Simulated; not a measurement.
**Cu3Au in the Cu3Au type structure (space group Pm-3m, No. 221)**

```xyz
4
Lattice="3.7348 0.0000 0.0000 0.0000 3.7348 0.0000 0.0000 0.0000 3.7348" Properties=species:S:1:pos:R:3 pbc="T T T"
Cu     0.0000     1.8674     1.8674
Cu     1.8674     1.8674     0.0000
Cu     1.8674     0.0000     1.8674
Au     0.0000     0.0000     0.0000
```

Method: Kohn–Sham DFT with the r2SCAN functional, run with PAW and 500 eV plane waves, spin-orbit coupling left out. k-mesh 13×13×13 (Γ-centred); smearing 0.05 eV (Fermi–Dirac).

```json
{
  "volume_per_atom": "13.02 Å³",
  "density": "12.36 g/cm³",
  "band_gap": "zero",
  "total_energy": "-8264.347 eV/atom (σ→0; compares only within this code and set-up)"
}
```

Whether these cells are dynamically stable was not tested. The final runs are not spin-polarised.
